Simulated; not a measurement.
A structure of C/BN (001) superlattice on BN, mixed-anion interfaces in a 2x1 pattern off equilibrium:

```xyz
48
Lattice="5.1261 0.0000 0.0000 0.0000 2.5630 0.0000 0.0000 0.0000 21.4427" Properties=species:S:1:pos:R:3 pbc="T T T"
N      1.2815     0.0000    21.4427
C      3.8446     0.0000     0.0000
C      1.2815     1.2815     0.8807
C      3.8446     1.2815     0.8807
C      0.0000     1.2815     1.7614
C      2.5630     1.2815     1.7614
C      0.0000     0.0000     2.6421
C      2.5630     0.0000     2.6421
C      1.2815     0.0000     3.5229
C      3.8446     0.0000     3.5229
C      1.2815     1.2815     4.4036
C      3.8446     1.2815     4.4036
C      0.0000     1.2815     5.2843
C      2.5630     1.2815     5.2843
C      0.0000     0.0000     6.1650
C      2.5630     0.0000     6.1650
C      1.2815     0.0000     7.0457
C      3.8446     0.0000     7.0457
C      1.2815     1.2815     7.9264
C      3.8446     1.2815     7.9264
C      0.0000     1.2815     8.8071
C      2.5630     1.2815     8.8071
C      0.0000     0.0000     9.6878
C      2.5630     0.0000     9.6878
N      1.2815     0.0000    10.5686
C      3.8446     0.0000    10.5686
B      1.2815     1.2815    11.4747
B      3.8446     1.2815    11.4747
N      0.0000     1.2815    12.3809
N      2.5630     1.2815    12.3809
B      0.0000     0.0000    13.2871
B      2.5630     0.0000    13.2871
N      1.2815     0.0000    14.1933
N      3.8446     0.0000    14.1933
B      1.2815     1.2815    15.0994
B      3.8446     1.2815    15.0994
N      0.0000     1.2815    16.0056
N      2.5630     1.2815    16.0056
B      0.0000     0.0000    16.9118
B      2.5630     0.0000    16.9118
N      1.2815     0.0000    17.8180
N      3.8446     0.0000    17.8180
B      1.2815     1.2815    18.7241
B      3.8446     1.2815    18.7241
N      0.0000     1.2815    19.6303
N      2.5630     1.2815    19.6303
B      0.0000     0.0000    20.5365
B      2.5630     0.0000    20.5365
```

Computed with PBE (plane waves to 420 eV, PAW). No spin–orbit coupling. Its k-point mesh 5×9×1, Fermi–Dirac width 0.01 eV.

### Question
What forces act on the atoms (eV/Å, in the order given), and what is the pressure?

### Answer
```tsv
atom	Fx	Fy	Fz
N1	0.000	0.000	-0.046
C2	0.000	0.000	1.090
C3	0.000	0.000	0.716
C4	0.000	0.000	-0.356
C5	-0.339	0.000	-0.179
C6	0.339	0.000	-0.179
C7	0.473	0.000	-0.018
C8	-0.473	0.000	-0.018
C9	0.000	0.000	0.166
C10	0.000	0.000	-0.152
C11	0.000	0.000	0.030
C12	0.000	0.000	-0.029
C13	-0.009	0.000	0.000
C14	0.009	0.000	0.000
C15	0.022	0.000	0.001
C16	-0.022	0.000	0.001
C17	0.000	0.000	-0.043
C18	0.000	0.000	0.024
C19	0.000	0.000	-0.249
C20	0.000	0.000	0.280
C21	0.875	0.000	0.150
C22	-0.875	0.000	0.150
C23	-0.794	0.000	-0.148
C24	0.794	0.000	-0.148
N25	0.000	0.000	-0.827
C26	0.000	0.000	-0.093
B27	0.000	0.000	1.539
B28	0.000	0.000	0.153
N29	0.598	0.000	0.049
N30	-0.598	0.000	0.049
B31	0.155	0.000	-0.026
B32	-0.155	0.000	-0.026
N33	0.000	0.000	0.112
N34	0.000	0.000	-0.114
B35	0.000	0.000	-0.018
B36	0.000	0.000	0.018
N37	-0.032	0.000	0.002
N38	0.032	0.000	0.002
B39	0.057	0.000	-0.004
B40	-0.057	0.000	-0.004
N41	0.000	0.000	-0.089
N42	0.000	0.000	0.101
B43	0.000	0.000	-0.140
B44	0.000	0.000	0.167
N45	0.944	0.000	-0.065
N46	-0.944	0.000	-0.065
B47	-0.957	0.000	-0.881
B48	0.957	0.000	-0.881
```

Pressure: -1.83 GPa.
